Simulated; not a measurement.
The parent structure is V2O3 in the corundum structure (space group R-3c, No. 167; a = 4.9733 Å, c = 14.0094 Å (hexagonal axes); ferromagnetic).

All numbers come from r2SCAN/PAW, spin-orbit coupling left out.

Before the change:

Lattice parameter a: 4.973 Å
Largest site moment: 1.54 μB

One thing is altered: cell and atoms relaxed at a pressure of 0.3 GPa.

**Question.** Estimate the effect on the lattice parameter a and largest site moment.

**Answer.** The lattice parameter a drops by 0.002 Å to 4.971 Å; the largest site moment remains 1.54 μB.

Other magnetic orders, which the real material may have, were not ruled out. Load acts through the strain it causes; cell and atoms are relaxed under it. Whether these cells are dynamically stable was not tested. No Hubbard U is applied, and correlation can decide whether such a compound is a metal.
